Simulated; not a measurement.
## Ca, pressure series

The parent structure is Ca in the fcc (Cu type) structure (space group Fm-3m, No. 225; a = 5.4552 Å).

Cell and atoms are relaxed at each pressure.

Calculations: PBEsol, no spin-orbit coupling.

Notes on the quantities. enthalpy: H = E + PV relative to the base's energy.

| change | lattice parameter a | enthalpy |
|---|---|---|
| base | 5.455 Å | – |
| pressure −2 GPa | 5.714 Å | -0.54 eV/atom |
| pressure −1 GPa | … | -0.26 eV/atom |
| pressure 0.3 GPa | … | +0.08 eV/atom |
| pressure 0.7 GPa | 5.388 Å | +0.17 eV/atom |
| pressure 1.5 GPa | … | +0.37 eV/atom |
| pressure 3 GPa | 5.212 Å | +0.71 eV/atom |
| pressure 5 GPa | 5.094 Å | +1.13 eV/atom |
| pressure 7.5 GPa | 4.976 Å | +1.63 eV/atom |

Task: Complete the table.

Result: 
- pressure −1 GPa, lattice parameter a: 5.568 Å
- pressure 0.3 GPa, lattice parameter a: 5.426 Å
- pressure 1.5 GPa, lattice parameter a: 5.320 Å

Load acts through the strain it causes; cell and atoms are relaxed under it. No phonon test of stability was made. Competing high-pressure phases were not computed.
